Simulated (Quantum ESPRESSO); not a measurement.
Checking a run of Quantum ESPRESSO on AlO2 (Pnma, 12 atoms in the cell). The aim is a self-consistent single point with DFT, PBEsol, plane waves, GBRV 1.5 ultrasoft (PBESOL) pseudopotentials.

Cell that was meant: a = 9.4206 Å, b = 2.9455 Å, c = 4.8444 Å, α = 90.00°, β = 90.00°, γ = 90.00°.

Part of the input:

```fortran
Al    26.9815  al_pbesol_v1.uspp.F.UPF
O     15.9990  o_pbesol_v1.2.uspp.F.UPF
ATOMIC_POSITIONS angstrom
Al    6.23731644    0.73636889    2.69117658
Al    3.18332861    2.20910512    2.15324940
Al    7.89365113    2.20910512    0.26896231
Al    1.52699391    0.73636889    4.57546368
O     5.03769005    2.20910512    1.68367956
O     4.38295500    0.73636889    3.16074643
O     9.09327752    0.73636889    4.10589255
O     0.32736752    2.20910512    0.73853344
O     2.12567547    2.20910512    3.64567200
O     7.29496958    0.73636889    1.19875398
O     2.58464705    0.73636889    1.22345901
O     6.83599800    2.20910512    3.62096697
K_POINTS automatic
2 8 5  0 0 0
CELL_PARAMETERS bohr
   9.42064567     0.00000000     0.00000000
   0.00000000     2.94547265     0.00000000
   0.00000000     0.00000000     4.84442630
```

Output, abridged:

```
     G-vector sticks info
     --------------------
     sticks:   dense  smooth     PW     G-vecs:    dense   smooth      PW
   [... lines left out ...]
        k(    1) = (   0.0000000   0.0000000   0.0000000), wk =   0.0250000
        k(    2) = (   0.0000000   0.0000000   0.3889272), wk =   0.0500000
        k(    3) = (   0.0000000   0.0000000   0.7778544), wk =   0.0500000
   [... 39 lines left out ...]

     Dense  grid:     6403 G-vectors     FFT dimensions: (  45,  15,  24)

     Smooth grid:     4593 G-vectors     FFT dimensions: (  40,  12,  20)

     Initial potential from superposition of free atoms

     starting charge      59.9906, renormalised to      60.0000
     Self-consistent Calculation

     iteration #  1     ecut=    40.00 Ry     beta= 0.30

     total energy              =     136.56645931 Ry
     estimated scf accuracy    <     449.04261645 Ry

     iteration #  2     ecut=    40.00 Ry     beta= 0.30

     total energy              =      62.71259395 Ry
     estimated scf accuracy    <     841.57430311 Ry

     iteration #  3     ecut=    40.00 Ry     beta= 0.30

     total energy              =      -7.77627961 Ry
     estimated scf accuracy    <      10.44005197 Ry

   [... 14 blocks of this kind left out ...]

     iteration # 18     ecut=    40.00 Ry     beta= 0.30

     total energy              =      -7.46425980 Ry
     estimated scf accuracy    <          2.1E-10 Ry

     iteration # 19     ecut=    40.00 Ry     beta= 0.30
     End of self-consistent calculation

     the Fermi energy is    59.9166 ev

!    total energy              =      -7.46425980 Ry
     estimated scf accuracy    <          4.6E-11 Ry
     smearing contrib. (-TS)   =      -0.00609593 Ry
     internal energy E=F+TS    =      -7.45816387 Ry

     convergence has been achieved in  19 iterations

     Forces acting on atoms (cartesian axes, Ry/au):

     atom    1 type  1   force =    -1.59278962    0.33787908    1.19469137
     atom    2 type  1   force =     1.59280645   -0.33796282   -1.19449826
     atom    3 type  1   force =     1.45007297   -0.37761517    0.43332917
     atom    4 type  1   force =    -1.45005924    0.37755054   -0.43351235
   [... lines left out ...]

     Total force =   486.684138     Total SCF correction =     0.000028

          total   stress  (Ry/bohr**3)                   (kbar)     P=   209029.44
   3.26792118   0.40073500   0.67109727       480727.80    58950.15    98721.82
   0.40073500   0.29500640   0.22464959        58950.15    43396.94    33047.10
   0.67109727   0.22464959   0.69993218        98721.82    33047.10   102963.58

   JOB DONE.
```

Question: Is anything amiss in this input, and did it matter?

Answer: The run is not sound. The fault is this: cell lengths typed in angstrom where bohr is read. Bohr and ångström differ by a factor of 1.89; the cell that the program reads is then far too large or far too small. To fix it, give the lengths in the unit that the key or card expects. The run converged in 19 iterations without an error; against the sound input the free energy rises by 315 eV/atom, the pressure goes from -8.05 to 20900 GPa and the largest force goes from 0.521 to 6984 eV/Å.

The sound input it was made from differs as follows (other fixes are possible):
```diff
-CELL_PARAMETERS bohr
-   9.42064567     0.00000000     0.00000000
-   0.00000000     2.94547265     0.00000000
-   0.00000000     0.00000000     4.84442630
+CELL_PARAMETERS angstrom
+   9.42064500     0.00000000     0.00000000
+   0.00000000     2.94547200     0.00000000
+   0.00000000     0.00000000     4.84442700
```

With that input, the run converged in 17 iterations: free energy E − TS -3879.5103 eV; Fermi level (on the code's own zero) 3.82 eV; pressure -8.05 GPa; largest force (vector length) 0.521 eV/Å (DFT, PBEsol, plane waves, GBRV 1.5 ultrasoft (PBESOL) pseudopotentials).

On the sound input: the starting cell comes from a database of computed structures (which also holds hypothetical and non-ambient phases and stackings), without a prior relaxation at this level. Its lattice was rescaled by a random factor within 2.5 % of one. With a pressure of about -8 GPa the cell is away from its equilibrium volume at this level. The run gives no clean gap (levels at the Fermi energy touch, overlap or are partly filled at this smearing), which alone does not show that the compound is a metal. Without a gap this mesh is coarse (it stands for a supercell whose shortest vector is 19 Å).
